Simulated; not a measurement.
# GeSb2Te4 (R-3m, No. 166, 7 atoms in the cell; start mp-1224370): properties by level of theory

```tsv
level (code)	lattice constant a (Å)	c axis length (Å)	cohesive energy (eV/atom)
PBE	4.325	39.435	2.68
PBEsol	4.246	38.783	3.10
PBE-D3(BJ)	4.250	38.843	3.12
r²SCAN+rVV10	4.271	39.029	2.79
```

Caveats: a distance lies near a switch of the dispersion term, which can move the cell (PBE-D3(BJ)); the relaxation could not lower the start's symmetry, so the cell can be a saddle point above a distorted one (PBE, PBEsol, PBE-D3(BJ), r²SCAN+rVV10). The program's density-functional and Hartree–Fock values are scalar-relativistic unless marked +SOC, with PAW data made under PBE.

Free atoms are spin-polarised, in the lowest state found; at levels without +SOC their spin–orbit coupling is left out.

Static lattice: no zero-point or thermal effects.

The cell is a hypothetical ordering from the Materials Project, in which Sb layers lie next to each other. It is not the measured layered GeSb2Te4 of the same space group, whose seven-layer blocks end in Te on both sides, so these values should not be compared with measurements on that phase.

The program is a code for electronic structure.
